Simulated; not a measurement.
Band offsets of BeTe less AlAs at a (110) junction, both in the zinc blende type on the lattice of Ge, plain interfaces, from a 7/7 superlattice relaxed at PBE. Every level ran on that geometry; hybrids on coarser meshes.

Methods: PBE (plane waves to 420 eV, PAW); HSE06 (plane waves to 420 eV, PAW); HSE06 with spin-orbit coupling (plane waves to 420 eV, PAW). Geometries and values that name no level are of the first. Values not marked SOC have no spin–orbit coupling. Its k-point mesh 6×4×1, Fermi–Dirac width 0.01 eV. HSE06 ran on meshes of its own (5×4×5, 4×3×1, 4×3×4); its edges and gaps are taken over the mesh and over extra points off it, mostly where PBE has its edges.

| level | valence offset (eV) | conduction offset (eV) | alignment |
|---|---|---|---|
| PBE | +0.09 | +0.58 | type II |
| HSE06 edges, PBE line-up | ___ | ___ | ___ |
| HSE06 | ___ | ___ | – |
| HSE06+SOC | ___ | ___ | ___ |

### Question
What belongs in the gaps?

### Answer

- HSE06 edges, PBE line-up, valence offset (eV): +0.08
- HSE06 edges, PBE line-up, conduction offset (eV): +0.61
- HSE06 edges, PBE line-up, alignment: type II
- HSE06, valence offset (eV): +0.11
- HSE06, conduction offset (eV): +0.64
- HSE06+SOC, valence offset (eV): +0.28
- HSE06+SOC, conduction offset (eV): +0.64
- HSE06+SOC, alignment: type II

Against the last row, PBE's valence offset differs by -0.19 eV and its conduction offset by -0.06 eV (PBE less that row).
